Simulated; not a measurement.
The parent structure is WSi2 (space group I4/mmm, No. 139; a = 3.229 Å, c = 7.870 Å; relaxed with 0.1 eV smearing).

Structures relaxed with PBE (PAW; 420 eV plane waves; no SOC).

Base:

Simulated powder pattern, Cu Kα1, λ = 1.54056 Å (kinematic, ideal powder, no thermal factors, no anomalous dispersion; the 10 strongest lines at most, above 2 %, up to 2θ = 90°):

| 2θ (°) | I/Imax (%) | hkl |
|---|---|---|
| 22.58 | 49 | (002) |
| 29.89 | 100 | (101) |
| 39.43 | 59 | (110) |
| 44.46 | 84 | (103) |
| 45.92 | 33 | (112) |
| 56.99 | 20 | (200) |
| 62.09 | 14 | (202) |
| 65.69 | 23 | (211) |
| 75.02 | 37 | (213) |
| 85.26 | 14 | (116) |

It is then changed as follows: the cell is scaled by 1.0100 in all directions; the atoms relax in the strained cell.

**Question.** Where do the lines fall after the change?

**Answer.** 
Simulated powder pattern, Cu Kα1, λ = 1.54056 Å (kinematic, ideal powder, no thermal factors, no anomalous dispersion; the 10 strongest lines at most, above 2 %, up to 2θ = 90°):

```json
[
 {"2θ (°)": "22.35", "I/Imax (%)": "50", "hkl": "(002)"},
 {"2θ (°)": "29.58", "I/Imax (%)": "100", "hkl": "(101)"},
 {"2θ (°)": "39.03", "I/Imax (%)": "59", "hkl": "(110)"},
 {"2θ (°)": "44.00", "I/Imax (%)": "85", "hkl": "(103)"},
 {"2θ (°)": "45.44", "I/Imax (%)": "33", "hkl": "(112)"},
 {"2θ (°)": "56.38", "I/Imax (%)": "21", "hkl": "(200)"},
 {"2θ (°)": "61.41", "I/Imax (%)": "14", "hkl": "(202)"},
 {"2θ (°)": "64.95", "I/Imax (%)": "23", "hkl": "(211)"},
 {"2θ (°)": "74.15", "I/Imax (%)": "37", "hkl": "(213)"},
 {"2θ (°)": "84.22", "I/Imax (%)": "14", "hkl": "(116)"}
]
```

The indices refer to the base's conventional cell; one index is shown for lines that coincide.

Stability against distortions was not tested. The final runs are not spin-polarised.
